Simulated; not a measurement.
The starting structures come from a database of crystals and need not be the phases stable at ambient conditions.

By PBEsol, the system below comes out a metal.

Crystal: TaO₃ (Pm-3m, ReO3 type, not sure to be the ambient phase, 4 atoms a cell, 15.5 Å³ an atom, -5 GPa at this level); planes in its conventional cell.

Computed with PBEsol (plane waves, PAW).

Ballistic conductance counts the channels of both spins, as a mean over 0.1 eV about the Fermi level; spin-orbit coupling is left out.

| plane | area (Å²) | G/A (10¹⁵ S/m²) |
|---|---|---|
| (001) | 15.7 | 0.43 |
| (110) | 22.2 | ? |

Task: Some entries are withheld; supply them.

Result: 
- (110), G/A (10¹⁵ S/m²): 0.50
